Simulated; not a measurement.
P vacancy (zinc-blende BP host)

Computed with PBE, PAW (plane waves to 420 eV). The supercell holds 64 host sites (2×2×2 repeats of the unit cell), with a 2×2×2 shifted k-point sampling for the final energies. Site at the start: the P site. Finite-size correction: monopole term and site-potential alignment. Dielectric constants: PBE linear response of the host. Host gap at this level: 1.25 eV. A cell of this size leaves errors of a few tenths of an eV. PBE underestimates the host's gap, which shifts levels and can delocalise carriers. Spin–orbit coupling is left out. Each state is the lowest found from its start.

Formation energies E_f are given with the Fermi level at the valence-band maximum. Chemical conditions: B-rich (Δμ(P) = -0.61 eV, bounded by B12P2 (R-3m), B6P (R-3m); only phases computed here count, gases as isolated molecules at 0 K); P-rich (Δμ(P) = 0.00 eV; only phases computed here count, gases as isolated molecules at 0 K). Reference phases: P: black phosphorus.

```
charge         moment (μB)  largest move off a lattice site (Å)  image correction with alignment (eV)  E_f, B-rich (eV)  E_f, P-rich (eV)
------  ------------------  -----------------------------------  ------------------------------------  ----------------  ----------------
+3*     not spin-polarised                                 0.39                                     –                 –                 –
+2*                    1.0                                 0.30                                     –                 –                 –
+1      not spin-polarised                                 0.17                                 -0.15              4.43              5.04
0†                     1.0                                 0.14                                  0.00              5.03              5.65
−1*     not spin-polarised                                 0.13                                     –                 –                 –
```

* At this level the carrier isn't localised at the defect: at charge +3 holes occupy the valence band; at charge +2 holes occupy the valence band; at charge −1 electrons occupy the conduction band. Such a state is shallow or no state of the defect, and this cell gives it no level.

† Not settled in this cell, so no level is given: charge 0: a level filled in part.

All states together cost roughly 40 core-minutes.
